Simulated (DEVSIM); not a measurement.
Device: TiN/SiO2/p-Ge capacitor, at 300 K.

| layer (left to right) | material | thickness (nm) | Na (cm⁻³) |
|---|---|---|---|
| 1 | SiO2 | 38.0 | - |
| 2 | Ge | 1200 | 2.6e17 |

Metal gate on the left, work function 4.7 eV. Fixed charge at the semiconductor interface -4.4e10 cm⁻² (in units of +e); no interface traps.

Constants are typed, rounded textbook-type inputs, not results; the design itself was drawn at random and stands for no fabricated device. Values at 300 K.

```csv
parameter,SiO2,Ge
gap (eV),9,0.664
affinity (eV),0.9,4
permittivity,3.9,16
Nc (cm⁻³),-,1.04e19
Nv (cm⁻³),-,6e18
```

Model (solved in DEVSIM): 1D Poisson equation in equilibrium, Boltzmann statistics, complete ionisation; no quantum confinement or tunnelling. Metal contacts follow the ideal Schottky-Mott rule: no Fermi-level pinning, no interface dipoles.

Q: Tabulate band edges, carrier densities and field at 2.5 V on the gate.

A: Energies count from the Fermi level of the right contact; mesh points crowd at the junctions.

| x (μm) | Ec (eV) | Ev (eV) | n (cm⁻³) | p (cm⁻³) | field (V/cm) |
|---|---|---|---|---|---|
| 0.000 | 1.300 | -7.700 | < 1e2 | < 1e2 | 550000 |
| 0.001417 | 1.377 | -7.622 | < 1e2 | < 1e2 | 550000 |
| 0.004280 | 1.534 | -7.466 | < 1e2 | < 1e2 | 550000 |
| 0.01060 | 1.879 | -7.120 | < 1e2 | < 1e2 | 550000 |
| 0.02668 | 2.759 | -6.241 | < 1e2 | < 1e2 | 550000 |
| 0.03338 | 3.126 | -5.875 | < 1e2 | < 1e2 | 550000 |
| 0.03642 | 3.292 | -5.708 | < 1e2 | < 1e2 | 550000 |
| 0.03826 | 0.281 | -0.383 | 2.0e14 | 2.2e12 | 130000 |
| 0.04004 | 0.303 | -0.361 | 8.5e13 | 5.2e12 | 120000 |
| 0.04382 | 0.347 | -0.317 | 1.5e13 | 2.8e13 | 110000 |
| 0.05257 | 0.433 | -0.231 | 5.5e11 | 7.9e14 | 85000 |
| 0.08329 | 0.570 | -0.094 | 2.8e9 | 1.6e17 | 13000 |
| 0.1415 | 0.583 | -0.081 | 1.7e9 | 2.6e17 | 32 |
| 0.2647 | 0.583 | -0.081 | 1.7e9 | 2.6e17 | ≈ 0 |
| 0.6960 | 0.583 | -0.081 | 1.7e9 | 2.6e17 | ≈ 0 |
| 0.9980 | 0.583 | -0.081 | 1.7e9 | 2.6e17 | ≈ 0 |
| 1.128 | 0.583 | -0.081 | 1.7e9 | 2.6e17 | ≈ 0 |
| 1.190 | 0.583 | -0.081 | 1.7e9 | 2.6e17 | ≈ 0 |
| 1.222 | 0.583 | -0.081 | 1.7e9 | 2.6e17 | ≈ 0 |
| 1.232 | 0.583 | -0.081 | 1.7e9 | 2.6e17 | ≈ 0 |
| 1.236 | 0.583 | -0.081 | 1.7e9 | 2.6e17 | ≈ 0 |
| 1.238 | 0.583 | -0.081 | 1.7e9 | 2.6e17 | ≈ 0 |
